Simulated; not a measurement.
## Refining one setting for In2CdS4 (Fd-3m, 14 atoms in the cell)

```xyz
14
Lattice="0.0000 5.2230 5.2230 5.2230 0.0000 5.2230 5.2230 5.2230 0.0000" Properties=species:S:1:pos:R:3 pbc="T T T"
In     1.3058     1.3058     1.3058
In     1.3058     3.9173     3.9173
In     3.9173     1.3058     3.9173
In     3.9173     3.9173     1.3058
Cd     7.8345     7.8345     7.8345
Cd     5.2230     5.2230     5.2230
S      3.7877     3.7877     3.7877
S      3.7877     6.6583     6.6583
S      6.6583     3.7877     6.6583
S      6.6583     6.6583     3.7877
S      9.2698     9.2698     9.2698
S      9.2698     6.3992     6.3992
S      6.3992     9.2698     6.3992
S      6.3992     6.3992     9.2698
```

Level of theory: PBE (plane waves, PAW).

The starting cell was generated: these elements placed on a structure prototype, without a prior relaxation; it need not be a known phase or ordering of this composition. Its lattice was rescaled by a random factor within 2.5 % of one. In the base run, with a pressure of about 17 GPa the cell is away from its equilibrium volume at this level. In the base run, forces exceed 1 eV/Å. The program's pressure includes its estimate of the finite-basis (Pulay) stress.

Held fixed: kpoints.mp_grid.grid = 6 6 6; hamiltonian.xc = pbe; hamiltonian.pseudopotentials = {kind: paw} (the program's default PAW files); scf.occupations.method = fermi_dirac; scf.occupations.width = 0.1 eV.

ΔF is the free energy per atom less that of the last row (840 eV).

The first pressure column holds the program's estimate of the finite-basis (Pulay) stress, which hides part of the cutoff error; the other is without it.

The series runs over basis.ecutwfc = 170 eV; 210 eV; 250 eV; 295 eV; 335 eV; 380 eV; 420 eV; 485 eV; 545 eV; 630 eV; 735 eV; 840 eV.

**Question.** From which setting on does the pressure stay within 0.5 GPa of the last one?

**Answer.** From basis.ecutwfc = 295 eV on; the one before it is off by 0.54 GPa. The value it settles on is 16.8 GPa at this level of theory and with the other settings as held.

**Question.** From which setting on does the energy stay within 2 meV/atom of the last one?

**Answer.** From basis.ecutwfc = 420 eV on; the one before it is off by 2.4 meV/atom.

```tsv
basis.ecutwfc	ΔF (meV/atom)	pressure (GPa)	largest force (eV/Å)	gap on the mesh (eV)	pressure at a fixed set of plane waves (GPa)	plane waves	iterations
170 eV	13419.5	16.24	1.945	1.731	-424.63	1459	9
210 eV	2898.4	16.58	1.634	2.062	-110.63	1989	8
250 eV	547.9	17.37	1.693	2.081	-14.82	2637	7
295 eV	60.1	17.06	1.696	2.077	12.12	3287	7
335 eV	7.3	16.90	1.692	2.074	16.32	3943	7
380 eV	2.4	16.86	1.690	2.073	16.81	4813	7
420 eV	1.49	16.85	1.688	2.074	16.80	5601	7
485 eV	0.42	16.84	1.687	2.074	16.82	6855	7
545 eV	0.16	16.84	1.687	2.074	16.83	8291	7
630 eV	0.06	16.84	1.687	2.074	16.83	10177	7
735 eV	0.02	16.84	1.687	2.074	16.83	12939	7
840 eV	0.00	16.84	1.687	2.074	16.84	15665	7
```

The gap is read on the k-point mesh of the run and can differ from the gap over the whole zone at this level.

Keys are those of the program.
